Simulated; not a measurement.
Starting structure for a constructed model of the (111) surface of fcc Pt, a pseudomorphic layer of Mo in the other hollow (bottom of the slab: a bare face, its two planes held).

```xyz
7
Lattice="2.8072 0.0000 0.0000 -1.4036 2.4311 0.0000 0.0000 0.0000 30.5000" Properties=species:S:1:pos:R:3 pbc="T T T"
Pt     0.0000     1.6207     8.2457
Pt     1.4036     0.8104    10.5378
Pt     0.0000     0.0000    12.8298
Pt     0.0000     1.6207    15.1219
Pt     1.4036     0.8104    17.4140
Pt     0.0000     0.0000    19.7061
Mo     1.4036     0.8104    22.2543
```

Computed with PBE (plane waves to 420 eV, PAW).

Model: 7-atom slab, 14.0 Å thick at the start, 15x15x1 mesh, Fermi-Dirac 0.1 eV, dipole correction, 2 atoms held, the rest relaxed; symmetry of the start imposed; no spin, no spin-orbit, no U. Held atoms (counted from 1): 1, 2.

Task: Which atoms move most when this structure relaxes, how far, and what energy is gained?

Result: the energy falls by 0.45 eV. In PBE it lies 0.04 eV a 1x1 cell over the lowest computed structure of the same composition (a pseudomorphic layer of Mo in the host's stacking). Moves over a fifth of the largest (Å, atoms counted from 1):

| atom | Δx | Δy | Δz |
|---|---|---|---|
| Mo7 | 0.00 | 0.00 | -0.31 |
| Pt6 | 0.00 | 0.00 | 0.10 |

Path of the relaxation:

| step | E − E_final (eV) | largest force component (eV/Å) |
|---|---|---|
| 1 | 0.451 | 1.897 |
| 2 | 0.017 | 0.316 |
| 3 | 0.013 | 0.354 |
| 4 | 0.001 | 0.074 |
| 5 | 0.000 | 0.003 |
